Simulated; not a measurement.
The reference is C in the diamond structure (space group Fd-3m, No. 227; a = 3.554 Å). Axes: x, y, z lie along the cube axes.

Perturbation: uniaxial strain ε_zz = +1.00 %, all other strain components held at zero; the atoms relax in the strained cell.

Calculations: DFT with PBEsol, PAW potentials and a 420 eV plane-wave cutoff, no spin-orbit coupling.

Problem. Give the band edges at the high-symmetry points of the new zone, measured from its valence-band maximum.

Solution. 
```tsv
point	valence edge (eV)	conduction edge (eV)
Γ	0.00	5.45
X	-6.45	4.48
P	-8.47	10.27
N	-2.78	8.24
M	-6.30	4.71
S	-5.32	5.68
S₀	-5.32	5.68
R	-8.48	10.44
G	-8.48	10.44
```

The gap is 3.88 eV, indirect, Γ → Γ–X (75 % along).

Stability against distortions was not tested. k-point labels follow each cell's own Brillouin zone.
